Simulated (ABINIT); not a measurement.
Worked example: self-consistent single point of KTaO₃ (Pm-3m, 5 atoms in the cell) in ABINIT.

Computed with LDA (PW92), PAW (JTH v2.0 LDA PAW) (plane waves; ABINIT).

```
KTaO3
1.0
    3.99488     0.00000     0.00000
    0.00000     3.99488     0.00000
    0.00000     0.00000     3.99488
K Ta O
1 1 3
Direct
  0.50000   0.50000   0.50000
  0.00000   0.00000   0.00000
  0.00000   0.50000   0.00000
  0.50000   0.00000   0.00000
  0.00000   0.00000   0.50000
```

Reference input (self-consistent single point, DFT, PBEsol, plane waves, PAW (JTH v2.0 PBE PAW, files made for PBE)): pseudos = [K.GGA_PBE-JTH.xml, Ta.GGA_PBE-JTH.xml, O.GGA_PBE-JTH.xml]; ecut = 24 Ha; pawecutdg = 48 Ha; pawxcdev = 0; ixc = -116133; occopt = 1; ngkpt = 6 6 6; nshiftk = 1; shiftk = 0 0 0; potentials = JTH v2.0 PBE PAW; nband = 24; kptopt = 1. This run's input differs from it in these lines:

```diff
@@ -1,4 +1,4 @@
-# KTaO3, JTH v2.0 PBE PAW
+# KTaO3, JTH v2.0 LDA PAW
 pp_dirpath "./"
-pseudos "K.GGA_PBE-JTH.xml, Ta.GGA_PBE-JTH.xml, O.GGA_PBE-JTH.xml"
+pseudos "K.LDA_PW-JTH.xml, Ta.LDA_PW-JTH.xml, O.LDA_PW-JTH.xml"
 acell 7.5492291007 7.5492291007 7.5492291007
@@ -22,3 +22,3 @@
 pawxcdev 0
-ixc -116133
+ixc 7
 occopt 1
```

Its files differ too (potentials: JTH v2.0 PBE PAW → JTH v2.0 LDA PAW).

Output, abridged:

```
--- !BeginCycle
solver: {iscf: 17, nstep: 80, nline: 4, wfoptalg: 10, }
tolerances: {toldfe: 1.00E-09, }
...

     iter   Etot(hartree)      deltaE(h)  residm     nres2
 ETOT  1  -133.37880506187    -1.334E+02 7.362E+00 3.464E+01
 ETOT  2  -136.58777592260    -3.209E+00 7.589E-02 2.257E+01
 ETOT  3  -136.52797932563     5.980E-02 8.950E-02 6.496E+00
 ETOT  4  -136.53070481744    -2.725E-03 6.578E-03 3.425E+00
 ETOT  5  -136.52060476053     1.010E-02 5.791E-03 1.094E-01
   [... 6 lines left out ...]
 ETOT 12  -136.52129778544    -1.363E-07 8.818E-05 8.337E-07
 ETOT 13  -136.52129778650    -1.055E-09 2.339E-04 4.290E-07
 ETOT 14  -136.52129778565     8.500E-10 8.072E-05 1.296E-07
 ETOT 15  -136.52129778539     2.582E-10 2.133E-04 4.954E-08
 At SCF step   15, etot is converged :
  for the second time, diff in etot=  2.582E-10 < toldfe=  1.000E-09

 Cartesian components of stress tensor (hartree/bohr^3)
  sigma(1 1)=  2.44418879E-04  sigma(3 2)=  0.00000000E+00
  sigma(2 2)=  2.44418879E-04  sigma(3 1)=  0.00000000E+00
  sigma(3 3)=  2.44418879E-04  sigma(2 1)=  0.00000000E+00

 ----iterations are completed or convergence reached----

 reduced coordinates (array xred) for    5 atoms
       0.500000000000      0.500000000000      0.500000000000
       0.000000000000      0.000000000000      0.000000000000
       0.000000000000      0.500000000000      0.000000000000
       0.500000000000      0.000000000000      0.000000000000
       0.000000000000      0.000000000000      0.500000000000
 cartesian forces (eV/Angstrom) at end:
   [... lines left out ...]
 Fermi (or HOMO) energy (hartree) =   0.06695   Average Vxc (hartree)=  -0.41562
   [... lines left out ...]
local_psp           : -7.89250202375161E+01
total_energy        : -1.36521222570829E+02
total_energy_eV     : -3.71493139241132E+03
...

-Cartesian components of stress tensor (GPa)         [Pressure= -7.1911E+00 GPa]
- sigma(1 1)=  7.19105047E+00  sigma(3 2)=  0.00000000E+00
- sigma(2 2)=  7.19105047E+00  sigma(3 1)=  0.00000000E+00
- sigma(3 3)=  7.19105047E+00  sigma(2 1)=  0.00000000E+00

 Calculation completed.
```

The run converged in 15 iterations. Against the reference run the pressure goes from -1.17 to -7.19 GPa and the gap on the mesh goes from 2.076 to 2.023 eV.

The starting cell comes from a database of computed structures (which also holds hypothetical and non-ambient phases and stackings), without a prior relaxation at this level. Spin-orbit coupling is off. With a pressure of about -7 GPa the cell is away from its equilibrium volume at this level.

Cost on one core of a shared machine: roughly 40 s.
